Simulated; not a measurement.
Results of dielectric-dependent PBEsol hybrid (plane waves, PAW) for BiVO₄ (I4₁/amd, No. 141, 12 atoms in the cell; start mp-545850; a measured phase of this formula has another space group).

Run with plane-wave cutoff 460 eV, 6×6×6 k mesh, Fermi–Dirac smearing 0.01 eV, no spin polarisation, exact-exchange fraction 0.173 as found, scalar-relativistic PAW data made under PBE.

Cell (relaxed with PBEsol):

BiVO4 has the tetragonal space group I4₁/amd, origin choice 1 (No. 141), Pearson symbol tI24. Lattice parameters: a = b = 7.304 Å, c = 6.404 Å, α = β = γ = 90.00°. V on 4b is coordinated by 4 O at 1.714 Å (tetrahedral). Bi on 4a is coordinated by 8 O at 2.385–2.493 Å. O on 16h is surrounded by 1 V at 1.714 Å and 2 Bi at 2.385–2.493 Å. (Neighbours: up to the widest gap in distance over summed covalent radii, below 1.35, at either atom; cation-cation and far metal-metal contacts left out.)
(The calculation used a cell of 12 atoms; values per cell refer to that cell.)

Problem. Predict the band gap and Γ–Γ gap.

Solution. 
band gap: 3.80 eV
Γ–Γ gap: 5.10 eV

Note: cell and atoms aren't relaxed at this level (largest force component 0.43 eV/Å, pressure -3.4 GPa).

Spin–orbit coupling is not included; with these elements it can move the gap by several tenths of an eV or more.

Static lattice: no zero-point or thermal effects.

Cost on a shared machine: very roughly 14 core-minutes.

A start named mp-… is a Materials Project structure, which need not be a measured phase.
